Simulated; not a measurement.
The parent structure is CdSe in the zinc blende structure (space group F-43m, No. 216; a = 6.0820 Å). Axes: x, y, z lie along the cube axes.

Level of theory: PBEsol, spin-orbit coupling left out, earlier PAW set.

Strains are applied to the cell and any free atomic positions relax; under biaxial strain the out-of-plane vector relaxes too.

One change was made to it. Results:

```csv
quantity,base,after
energy relative to the base (free energy F),0 meV/atom,+76 meV/atom
band gap,0.48 eV,0.22 eV
```

Question: What was done to the base?
(A) biaxial strain +4.23 %, plane normal [001], relaxed out of plane
(B) uniaxial strain ε_zz = +1.55 %
(C) isotropic strain +1.21 %
(D) isotropic strain +4.66 %
(E) isotropic strain +4.09 %

Answer: D, isotropic strain +4.66 %. For comparison, the energy relative to the base in the other runs: uniaxial strain ε_zz = +1.55 % gives +1.3 meV/atom; biaxial strain +4.23 %, plane normal [001], relaxed out of plane gives +12 meV/atom; isotropic strain +1.21 % gives +5.8 meV/atom; isotropic strain +4.09 % gives +59 meV/atom.

No phonon test of stability was made. A zero or small gap of CdSe under isotropic strain +4.66 %, CdSe under biaxial strain +4.23 %, plane normal [001], relaxed out of plane and CdSe under isotropic strain +4.09 % can be the functional's error rather than a property of the material.
